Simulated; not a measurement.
Results of r²SCAN (PAW) for double-hcp La.

Settings: plane-wave cutoff 600 eV, 18×18×6 k mesh (along the axes of the cell as run), Fermi–Dirac smearing of 0.035 eV, scalar-relativistic PAW data made under PBE.

Computed at the level's own relaxed cell.

Hill averages of the elastic tensor: K = 22.8 GPa, G = 13.8 GPa. Volume 37.271 Å³/atom, mean atomic mass 138.905 u.

Q: Work out the density, the sound velocities of a polycrystal and the elastic Debye temperature at this level.

A: ρ = 1.66054 × 138.905/37.271 = 6.189 g/cm³. v_l = √[(K + 4G/3)/ρ] = 2.580 km/s and v_t = √(G/ρ) = 1.493 km/s. The mean follows from 3/v_m³ = 1/v_l³ + 2/v_t³: v_m = 1.657 km/s. Θ_D = (ħ/k_B) v_m (6π²/V)^(1/3) = 76.38 K Å s/km × 1.657 × 1.1669 Å⁻¹ = 148 K, counting all atoms of the cell.
